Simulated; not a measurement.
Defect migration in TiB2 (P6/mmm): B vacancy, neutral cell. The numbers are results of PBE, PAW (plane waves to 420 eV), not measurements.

81-site cell at the relaxed PBE lattice, a 2×2×2 k-point mesh shifted by half a step along c, smearing 0.10 eV, spin-restricted, no finite-size correction. Energies are static. Forms of the defect that were not tried may lie lower.

Barriers: single points on a 3×3×3 k-point mesh shifted by half a step along c at the bands' geometries.

The step: one B atom jumps into the vacancy from a nearby B site; the atom moves 1.83 Å along (0.70, 0.35, 0.00) of the unit cell; the moving atom starts with neighbours 2 B at 1.72 Å and ends with 2 B at 1.72 Å.

### Question
What migration barrier of this step does PBE, PAW give?

### Answer
1.52 eV, the same both ways. At the saddle the moving atom has neighbours 2 B at 2.28, 2 B at 2.29; 4 Ti at 2.26 Å. The saddle point's order was not checked, and it lies on a symmetry element of the cell, where a band can be held.
